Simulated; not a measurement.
# ZnSe with two functionals, holes 1.0×10^21 cm⁻³

Start from ZnSe in the zinc blende structure (space group F-43m, No. 216; a = 5.7330 Å).

(Cell as relaxed with PBE.)

Levels (PAW): PBE (420 eV, scalar-relativistic without spin-orbit coupling); r2SCAN (500 eV, without spin-orbit coupling).

Each level relaxes its own structure.

| base | PBE | r2SCAN |
|---|---|---|
| volume per atom | 23.55 Å³ | 22.73 Å³ |
| lattice parameter a | 10.834 bohr | 10.706 bohr |
| band gap | 1.15 eV | 1.87 eV |

One thing is altered: hole doping at 1.0×10^21 cm⁻³ (0.0471 per cell with PBE, 0.0455 in r2SCAN's smaller cell), with a uniform compensating background at fixed cell and a 300 K Fermi–Dirac width.

```tsv
quantity	PBE	r2SCAN
gap between the host's bands	1.18 eV	___
gap character	direct at Γ	___
Fermi level relative to the doped band's edge (positive inside the band; to 0.05 eV)	+0.15 eV	___
```

Problem. What does r2SCAN give?

Solution. 
- gap between the host's bands, r2SCAN: 1.89 eV
- gap character, r2SCAN: direct at Γ
- Fermi level relative to the doped band's edge (positive inside the band; to 0.05 eV), r2SCAN: +0.20 eV

PBE's gap between the host's bands lies 0.71 eV below r2SCAN's; the two agree on the gap character, and their Fermi levels from the band edge differ by no more than one rounding step. Neither level is exact; r2SCAN is the comparison here, not a measurement.

Charged cell with a jellium background: band edges are those of the host's band count, and energies are not comparable with the neutral cell. Each relaxation kept the symmetry of its starting cell; stability was not tested.
